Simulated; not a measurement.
A computed series for AlNi: thickness series

Start from AlNi in the CsCl type structure (space group Pm-3m, No. 221; a = 2.863 Å; non-magnetic). Axes: x, y, z lie along the cube axes.

Free-standing slabs (2 atom(s) a layer) normal to [110] with 15 Å of vacuum; in-plane cell held at bulk.

Calculations: r2SCAN, no spin-orbit coupling.

Notes on the quantities. layer's space group: with vacuum; excess energy per area of both faces: slab less bulk energy over the cell's area: twice a surface energy; uncertain by up to 0.2 J/m².

```csv
change,layer's space group,excess energy per area of both faces,thickness between the outermost nuclei
1 layer,Pmmm (No. 47),–,–
2 layers,Pmma (No. 51),___,2.15 Å
3 layers,Pmmm (No. 47),3.5 J/m²,4.21 Å
4 layers,Pmma (No. 51),3.5 J/m²,6.21 Å
5 layers,Pmmm (No. 47),___,8.24 Å
6 layers,Pmma (No. 51),3.5 J/m²,10.28 Å
7 layers,Pmmm (No. 47),3.5 J/m²,12.30 Å
```

Fill in the withheld entries from the trend.


- 2 layers, excess energy per area of both faces: 3.68 J/m²
- 5 layers, excess energy per area of both faces: 3.6 J/m²

Slab and bulk use different k-meshes, which limits the precision of the excess energy. Whether these cells are dynamically stable was not tested. Seeded moments were not kept for the base. All final runs are without spin polarisation.
